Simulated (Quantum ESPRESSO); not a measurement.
Quantum ESPRESSO 7.5, DFT, PBE, plane waves, SSSP 1.1.2 efficiency PBE: MoS2 sheet, 1x1, atoms displaced, 3 atoms. Basis and mesh were picked for this test and aren't claimed converged.

| Item | Result |
|---|---|
| cell | 3.16, 3.16, 33.13 Å; 90, 90, 120° |
| distance to the nearest atom | 2.36 to 2.43 Å |
| task | scf |
| k mesh | 8×8×1 |
| ecutwfc | 45 Ry |
| ecutrho | 360 Ry |
| occupations | fixed |
| conv_thr | 3e-09 Ry |
| tprnfor | true |
| tstress | false |
| k-point pools (-nk) | 8 |
| diagonalization | david (default) |
| k-points computed | 34 |
| bands | 13 |
| electrons | 26 |
| G-vectors of the density | 222523 |
| FFT grid | 40×40×384 |

One run each.

All on 8 ranks. Base settings, kept where nothing else is said: mixing_mode = plain (default), mixing_beta = 0.7 (default), mixing_ndim = 8 (default). The settings tried:
- mixing_beta = 0.1
- mixing_mode = TF, mixing_beta = 1
- mixing_beta = 0.2
- mixing_ndim = 2
- mixing_mode = local-TF, mixing_beta = 0.1
- mixing_mode = TF
- mixing_ndim = 16
- the base settings
- mixing_beta = 1
- mixing_mode = local-TF, mixing_beta = 0.4
- mixing_beta = 0.4
- mixing_mode = TF, mixing_beta = 0.2
- mixing_ndim = 4
- mixing_mode = local-TF
- mixing_mode = TF, mixing_beta = 0.1
- mixing_mode = TF, mixing_beta = 0.4
- mixing_mode = local-TF, mixing_beta = 0.2

**Question.** Name the extremes by SCF iterations: fewest, most, and any that don't converge.

**Answer.** Fewest SCF iterations, with those close behind: mixing_ndim = 4 (17); mixing_ndim = 16 (18); mixing_beta = 1 (19); mixing_beta = 0.4 (20). Most among those that reach the base run's result: mixing_mode = TF, mixing_beta = 0.4 (81). No convergence: mixing_mode = TF, mixing_beta = 0.1 (not converged after the 100 iterations allowed); mixing_mode = TF, mixing_beta = 0.2 (not converged after the 100 iterations allowed).

```tsv
setting	SCF iterations	end
mixing_ndim = 4	17	converged
mixing_ndim = 16	18	converged
mixing_beta = 1	19	converged
mixing_beta = 0.4	20	converged
the base settings	21	converged
mixing_beta = 0.2	22	converged
mixing_mode = local-TF	27	converged
mixing_ndim = 2	28	converged
mixing_mode = local-TF, mixing_beta = 0.4	34	converged
mixing_mode = local-TF, mixing_beta = 0.2	36	converged
mixing_mode = local-TF, mixing_beta = 0.1	44	converged
mixing_mode = TF, mixing_beta = 1	46	converged
mixing_beta = 0.1	48	converged
mixing_mode = TF	57	converged
mixing_mode = TF, mixing_beta = 0.4	81	converged
mixing_mode = TF, mixing_beta = 0.1	100	not converged
mixing_mode = TF, mixing_beta = 0.2	100	not converged
```
